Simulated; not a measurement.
Total energies of slabs of the (100) face of rock-salt NbC (10.059 Å² a face), relaxed in the 1x1 cell at growing thickness on one mesh; they count from the potentials' own zero. For a series of one composition E(N) = N·e + 2γA once the faces are apart.

Computed with PBE (plane waves to 420 eV, PAW).

```csv
slab,atoms N,E (eV)
4 atoms,4,-9606.694
6 atoms,6,-14411.140
8 atoms,8,-19215.469
10 atoms,10,-24019.766
14 atoms,14,-33628.414
16 atoms,16,-38432.729
20 atoms,20,-48041.375
24 atoms,24,-57650.025
```

Q: Fit a straight line y = a·x + b by least squares to the 8 rows (x: atoms N; y: E (eV)).

A: the means are x̄ = 12.7500000 and ȳ = -30625.70150; Σ(x − x̄)² = 343.50 and Σ(x − x̄)(y − ȳ) = -825143.035, so a = -2402.16313 and b = ȳ − a·x̄ = 1.8784. The largest residual is 0.0801, at the 4-atom slab, which is too thin for the straight line and tilts it. The slope is thus only an estimate of the bulk energy an atom, and so is γ = b/2A = 1.50 J/m² (1 eV/Å² = 16.02 J/m²); against a separate bulk run the 14-atom slab gives 1.42 J/m² and the 24-atom slab 1.39 J/m². That drift is no better a value: the bulk run's energy an atom differs slightly from the slope of the thick slabs, and the mismatch is multiplied by N.
